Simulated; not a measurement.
MnGa4 (space group Im-3m, No. 229; ferromagnetic; a cell from a computed database, its experimental status unchecked)

```
MnGa4
1.0
   -2.75541     2.75541     2.75541
    2.75541    -2.75541     2.75541
    2.75541     2.75541    -2.75541
Mn Ga
1 4
Direct
  0.00000   0.00000   0.00000
  0.00000   0.00000   0.50000
  0.00000   0.50000   0.00000
  0.50000   0.50000   0.50000
  0.50000   0.00000   0.00000
```

Method: PBEsol, PAW, cutoff 420 eV, without spin-orbit coupling. Settings: 12×12×12 k-points, 0.05 eV Fermi–Dirac smearing.

- Volume per atom: 16.74 Å³
- Density: 6.62 g/cm³
- Band gap: zero
- Magnetic state: ferromagnetic
- Total energy: -3768.505 eV/atom (σ→0; compares only within this code and set-up)

The magnetic state is the one reached from the starting moments; the real material's order can differ, and small cells can't hold many antiferromagnetic ones. Stability against distortions was not tested.
